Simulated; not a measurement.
## Point defect O vacancy (V_O) in alpha quartz

Level of theory: PBE, PAW (plane waves to 420 eV). Cell: 243 sites, 3×3×3 repeats of a cell of 9 atoms; final energies on a Γ-point mesh. Site at the start: the O site. Energies of charged states are corrected for periodic images (point charge plus alignment at distant sites). Dielectric constants: PBE linear response of the host. Host gap at this level: 5.68 eV. These values are not converged in cell size to better than tenths of an eV. The semilocal functional narrows the gap, so deep levels can fall outside it. Spin–orbit coupling is left out. Each state is the lowest found from its start.

Formation energies E_f are given with the Fermi level at the valence-band maximum. Chemical conditions: O-rich (Δμ(O) = 0.00 eV; only phases computed here count, gases as isolated molecules at 0 K); Si-rich (Δμ(O) = -4.16 eV; only phases computed here count, gases as isolated molecules at 0 K). Reference phases: O: O2 molecule in a box.

In at least one state atoms left their starting sites on relaxation (a large move, or an atom on the emptied site), so the name describes the start.

Charges with a result: +2, +1, 0. Others weren't obtained, and one of them could lie lower, also by skipping a charge.

```tsv
charge	moment (μB)	point group	largest move off a lattice site (Å)	image correction with alignment (eV)	E_f, O-rich (eV)	E_f, Si-rich (eV)
+2	not spin-polarised	C1	1.49	0.97	2.66	-1.50
+1	1.0	C1	0.44	0.26	4.78	0.62
0	not spin-polarised	C1	0.55	0.00	5.17	1.01
```

Point groups are those of the whole cell at tolerances of 0.03 and 0.1 Å ("near" where only the looser one holds); none is given for unsettled states.

The +2 state is puckered: a silicon atom beside the vacancy has moved far off its site. The +1 state here is unpuckered. Its puckered form, the known E′₁ centre, wasn't reached and may lie lower, which would shift both transition levels that involve +1.

Transition levels above the valence-band maximum: ε(+2/+1) = 2.12 eV; ε(+1/0) = 0.39 eV. On the lower envelope of the bound states, inside the gap: (+2/0) at 1.26 eV; the others aren't thermodynamic.

Flagged in the runs: a host whose relaxation on this sampling wasn't shown to rest, a strain field that reaches the edge of the cell, zone-centre sampling.
